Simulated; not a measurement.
Take AlSb in the zinc blende structure (space group F-43m, No. 216; a = 6.157 Å) as the base. Axes: x, y, z lie along the cube axes.

The values are results of DFT with PBEsol, PAW potentials and a 420 eV plane-wave cutoff, no spin-orbit coupling, not measurements.

A first run, uniaxial strain ε_zz = −1.01 %, gives secant values C11 ≈ 81 GPa and C12 ≈ 42 GPa from its stress. A second run applies isotropic strain −1.25 %.

Problem. What does linear elasticity predict for the bulk modulus −ΔP/(ΔV/V₀) in the second run, and what does the run give?

Solution. Linear elasticity: (C11 + 2 C12)/3 = 55 GPa. The run gives 60 GPa; any difference comes from nonlinear terms at these strains and numerical noise.

Whether these cells are dynamically stable was not tested.
